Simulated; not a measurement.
Input for La 10H (hcchhhcchh) (a stacking that need not occur in nature):

Input:
```yaml
crystal:
  lattice:
    - [3.735561372, -0.00000003, 0.000000019]
    - [-1.867780662, 3.235091062, -0.000000026]
    - [0.000000153, -0.000000153, 30.500731076]
  atoms:
    - { symbol: La, position: [0.0, 0.0, 0.0] }
    - { symbol: La, position: [0.6666667, 1.3333333, 0.1] }
    - { symbol: La, position: [0.3333333, 0.6666667, 0.2] }
    - { symbol: La, position: [0.0, 0.0, 0.3] }
    - { symbol: La, position: [0.3333333, 0.6666667, 0.4] }
    - { symbol: La, position: [0.0, 0.0, 0.5] }
    - { symbol: La, position: [0.3333333, 0.6666667, 0.6] }
    - { symbol: La, position: [0.6666667, 1.3333333, 0.7] }
    - { symbol: La, position: [0.0, 0.0, 0.8] }
    - { symbol: La, position: [0.6666667, 1.3333333, 0.9] }
basis:
  ecutwfc: 420
  ecutrho_ratio: 4
  xc_grid: 2
kpoints:
  mp_grid: { grid: [21, 21, 2] }
hamiltonian:
  xc: pbe
  dispersion: none
  pseudopotentials: { kind: paw }
scf:
  n_extra_bands: 21
  occupations: { method: fermi_dirac, width: 0.05 }
output:
  forces: true
  stress: true
relax:
  f_tol: 0.01
  max_steps: 60
  cell: { stress_tol: 0.03 }
```

The numbers are results of PBE (plane waves to 420 eV, PAW), not measurements. Spin–orbit coupling is left out. Its k-point mesh 21×21×2, Fermi–Dirac width 0.05 eV.

### Question
What does the end of the output print (band table and long remarks left out, numbers rounded to eight decimals)?

### Answer
```
SCF converged after 6 iterations
Free energy (F): -62500.888769 eV
Harris-Foulkes:  -62500.888769 eV  (|F-HF|=7.28e-12)
Internal energy: -62500.732167 eV  (E = F + TS)
E sigma→0 (E₀):  -62500.810468 eV
Entropy (-TS):   -0.156602 eV (-15.660 meV/atom)
Fermi energy:    10.941972 eV
--- Per-component energies (eV) ---
  E_band       = -461.157800
  E_kinetic    = 1928.158214
  E_local      = -3362.840790  (includes V_loc(G=0)·N_el)
  E_nonlocal   = 946.038286
  E_hartree    = 1064.405230
  E_xc         = -1391.941895
  E_vxc        = -1473.902433  (∫ρ·V_xc dr)
  E_paw        = -54157.927907  (= ΣΔE_a)
  E_vpaw       = -627.421499  (= ΣTr[D̂ρ^β])
  E_aug_tail   = -0.000001  (compensation charges beyond the density's cutoff)
  E_ewald      = -7526.623304
  E_smearing   = -0.156602  (= −TS)
  E_closure    = 0.000000  (closes the sum)
  Σ components = -62500.888769   (vs F -62500.888769, Δ=0.00e0)
--- Forces (eV/Å), atoms counted from 1 ---
  atom   1  La     0.00000000    0.00000000    -0.00206165
  atom   2  La     0.00000000    0.00000000    -0.00020979
  atom   3  La    0.00000000     0.00000000     0.00020979
  atom   4  La    0.00000000     0.00000000     0.00206165
  atom   5  La     0.00000000    0.00000000     0.00000000
  atom   6  La     0.00000000    0.00000000    -0.00206165
  atom   7  La     0.00000000    0.00000000    -0.00020979
  atom   8  La    0.00000000     0.00000000     0.00020979
  atom   9  La    0.00000000     0.00000000     0.00206165
  atom  10  La    0.00000000     0.00000000    0.00000000
  max |Σ_I F_I| component: 8.10e-18 eV/Å
--- Stress (GPa, compression-positive) ---
        0.006215       0.000000       0.000000
        0.000000       0.006215      0.000000
        0.000000      0.000000      -0.008474
  P = ⅓ Tr σ = 0.0013 GPa (0.013 kbar)
--- Relaxed structure (3 steps of the walk, 3 accepted, 1 SCFs on fresh bases) ---
  F+E_penalty+E_count = -62500.88876862 eV   max|allowed force component| = 2.062e-3 eV/Å   (the final SCF, on the basis selected at the relaxed cell)
  cell:  # Å, volume = 373.3964 Å³
    - [3.75835102, -2.90324516e-8, 0.0]
    - [-1.87917549, 3.25482748, 0.0]
    - [-1.06799745e-9, 1.28273474e-9, 30.52423535]
  atoms:
    - { symbol: La, position: [0.0, 0.0, 0.00054325] }
    - { symbol: La, position: [0.66666667, 1.33333333, 0.10100068] }
    - { symbol: La, position: [0.33333333, 0.66666667, 0.19899932] }
    - { symbol: La, position: [0.0, 0.0, 0.29945675] }
    - { symbol: La, position: [0.33333333, 0.66666667, 0.4] }
    - { symbol: La, position: [0.0, 0.0, 0.50054325] }
    - { symbol: La, position: [0.33333333, 0.66666667, 0.60100068] }
    - { symbol: La, position: [0.66666667, 1.33333333, 0.69899932] }
    - { symbol: La, position: [0.0, 0.0, 0.79945675] }
    - { symbol: La, position: [0.66666667, 1.33333333, 0.9] }
```

Cost: roughly 10 core-minutes.
